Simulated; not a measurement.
**By hand: formation energy of CaLaCuNiO4 (P4mm) from the elements**

We look at the formation energy of CaLaCuNiO4 (P4mm) from the elements. Reaction: La (P6₃/mmc) + Ca (fcc) + Cu (fcc) + Ni (fcc) + 2 O2 (gas) → CaLaCuNiO4 (P4mm). The sign is products less reactants. The value is per atom of the solid.

CaLaCuNiO4 (P4mm), 8 atoms in the cell; this is a structure built by hand that this text hasn't matched to a measured one; metallic (partly filled levels) with PBE; spin state with PBE: net moment 0.5 μB a cell. Conventional cell: a = b = 3.932 Å, c = 6.578 Å, α = β = γ = 90.00°.

Ni (fcc, Fm-3m), 1 atom in the cell; spin state with PBE: net moment 0.6 μB a cell.

Setting: static, neutral cells (PAW) whose structures rest at the PBE level. The program runs with its default PAW set. Other levels take these structures. The lattices are those relaxed with PBE, so at other levels the solids can be strained, which adds to the spread. A dispersion term (D3(BJ), or D4 for r2SCAN) was computed beside these levels and is taken off wherever the name lacks it. The runs are scalar-relativistic, without spin-orbit coupling. No Hubbard U is applied. No search over spin orders was made beyond those shown. Where moments are parallel, another order may lie lower.

Total energies of the cells in eV, at zero smearing width. They compare only within one column; the weights balance every element.

```json
[
 {"cell": "CaLaCuNiO4 (P4mm)", "atoms": "8", "weight": "+4", "PBE": "-22807.62465", "PBE+D3(BJ)": "-22809.85920"},
 {"cell": "La (P6₃/mmc)", "atoms": "4", "weight": "−1", "PBE": "-25000.38286", "PBE+D3(BJ)": "-25002.01520"},
 {"cell": "Ca (fcc)", "atoms": "1", "weight": "−4", "PBE": "-1816.86108", "PBE+D3(BJ)": "-1817.09090"},
 {"cell": "Cu (fcc)", "atoms": "1", "weight": "−4", "PBE": "-6625.17461", "PBE+D3(BJ)": "-6625.75037"},
 {"cell": "Ni (fcc)", "atoms": "1", "weight": "−4", "PBE": "-5839.72159", "PBE+D3(BJ)": "-5840.18318"},
 {"cell": "O2 (gas)", "atoms": "2", "weight": "−8", "PBE": "-1129.93688", "PBE+D3(BJ)": "-1129.94420"}
]
```

PBE: 4 × (-22807.62465) − (-25000.38286) − 4 × (-1816.86108) − 4 × (-6625.17461) − 4 × (-5839.72159) − 8 × (-1129.93688) = -63.592 eV; dividing by 32 atoms gives -1.99 eV/atom.

PBE+D3(BJ): 4 × (-22809.85920) − (-25002.01520) − 4 × (-1817.09090) − 4 × (-6625.75037) − 4 × (-5840.18318) − 8 × (-1129.94420) = -65.770 eV; dividing by 32 atoms gives -2.06 eV/atom.

What follows from the PBE value: A formula unit of CaLaCuNiO4 has 8 atoms, so it forms with -1.9872 × 8 = -15.898 eV, or -1533.9 kJ/mol at 96.485 kJ/mol per eV.
